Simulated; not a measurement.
GaCuSe2, carrier doping

The parent structure is GaCuSe₂ in the chalcopyrite structure (space group I-42d, No. 122; a = 5.608 Å, c = 11.098 Å).

Carriers are added at fixed cell with a uniform background; the Fermi–Dirac width is that of 300 K.

Method: Kohn–Sham DFT with the r2SCAN functional, run with PAW and 500 eV plane waves, spin-orbit coupling left out.

Notes on the quantities. Fermi level from band edge: Fermi level relative to the doped band's edge (positive inside the band; to 0.05 eV).

| change | gap between the host's bands | Fermi level from band edge | largest internal atomic displacement |
|---|---|---|---|
| undoped | 0.57 eV | – | – |
| electrons 2.0×10^21 cm⁻³ | 0.51 eV | +1.10 eV | ? |
| electrons 5.0×10^21 cm⁻³ | 0.42 eV | +1.30 eV | 0.047 Å |
| electrons 7.0×10^21 cm⁻³ | 0.35 eV | +1.40 eV | 0.067 Å |
| electrons 1.0×10^22 cm⁻³ | ? | +1.50 eV | 0.102 Å |
| holes 2.0×10^21 cm⁻³ | 0.67 eV | +0.30 eV | – |
| holes 5.0×10^21 cm⁻³ | 0.81 eV | ? | 0.020 Å |
| holes 7.0×10^21 cm⁻³ | 0.89 eV | +0.55 eV | 0.027 Å |
| holes 1.0×10^22 cm⁻³ | 1.01 eV | +0.65 eV | 0.036 Å |

### Question
Some entries are withheld; estimate them.

### Answer

- electrons 2.0×10^21 cm⁻³, largest internal atomic displacement: 0.017 Å
- electrons 1.0×10^22 cm⁻³, gap between the host's bands: 0.24 eV
- holes 5.0×10^21 cm⁻³, Fermi level from band edge: +0.45 eV

Carriers are added with a uniform compensating background; total energy and stress of such cells depend on the potential's zero and are not compared; many-body gap narrowing is missing at this level. No phonon test of stability was made. All final runs are without spin polarisation.
